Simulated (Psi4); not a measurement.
Psi4 1.11, BP86/def2-svp: Al(OH)3(HOMe) (CO.[OH][Al]([OH])[OH]), 13 atoms. The geometry is a generated start, not checked to be a minimum at this level.

* **task**: energy
* **method**: bp86
* **basis**: def2-svp
* **memory**: 3 GB
* **maxiter**: 100
* **keys of the molecule block**: symmetry c1
* **scf_type**: df (default)
* **guess**: auto, which took SAD (default)
* **scf_initial_accelerator**: adiis (default)
* **e_convergence**: 1e-06 (default)
* **d_convergence**: 1e-06 (default)
* **dft_radial_points**: 75 (default)
* **dft_spherical_points**: 302 (default)
* **basis functions**: 123
* **grid points**: 279450

```xyz
13

Al     0.4669     0.4125     0.9366
O      1.5359     1.6063     0.4449
H      2.0422     2.3501     0.7247
O      0.9514    -1.0753     1.5227
H      1.6890    -1.6611     1.5832
O     -1.0440     0.9381     1.4440
H     -1.6832     0.7495     2.1115
C     -0.8481    -0.8724    -1.5156
O      0.0582     0.0309    -0.9293
H     -1.8601    -0.4650    -1.5517
H     -0.8494    -1.7570    -0.8827
H     -0.5207    -1.1423    -2.5242
H      0.0619     0.8857    -1.3642
```

One run each on 2 threads. Values of diis_max_vecs tried: 3, 6, 10 (default), 20.

### Question
Predict the course of the SCF iterations along this series.

### Answer
Fewest SCF iterations, within one of each other: 6 with 11, 10 (default) with 10, 20 with 10. The count rises to 16 at 3. All converge to one solution.

```csv
diis_max_vecs,SCF iterations,end
3,16,same solution
6,11,same solution
10 (default),10,same solution
20,10,same solution
```
